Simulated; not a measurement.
## NiBi₃ (space group Pnma, No. 62; non-magnetic; a cell from a computed database, its experimental status unchecked; made of chains)

```
CELL_PARAMETERS angstrom
      8.81377     0.00000     0.00000
      0.00000     4.08677     0.00000
      0.00000     0.00000    11.30329
ATOMIC_POSITIONS crystal
  Ni 0.08869 0.25000 0.48121
  Ni 0.91131 0.75000 0.51879
  Ni 0.41131 0.75000 0.98121
  Ni 0.58869 0.25000 0.01879
  Bi 0.20117 0.75000 0.61075
  Bi 0.79883 0.25000 0.38925
  Bi 0.29883 0.25000 0.11075
  Bi 0.70117 0.75000 0.88925
  Bi 0.11818 0.75000 0.90906
  Bi 0.88182 0.25000 0.09094
  Bi 0.38182 0.25000 0.40906
  Bi 0.61818 0.75000 0.59094
  Bi 0.40924 0.25000 0.82095
  Bi 0.59076 0.75000 0.17905
  Bi 0.09076 0.75000 0.32095
  Bi 0.90924 0.25000 0.67905
```

Method: DFT with PBEsol, PAW potentials and a 420 eV plane-wave cutoff, without spin-orbit coupling. Settings: 5×9×4 k-points, 0.05 eV Fermi–Dirac smearing.

```json
{
  "volume_per_atom": "25.45 Å³",
  "density": "11.19 g/cm³",
  "band_gap": "zero",
  "total_energy": "-10632.803 eV/atom (σ→0; compares only within this code and set-up)"
}
```

Whether these cells are dynamically stable was not tested. Seeded moments were not kept for the base. All final runs are without spin polarisation. No dispersion term is included in the PBEsol runs.
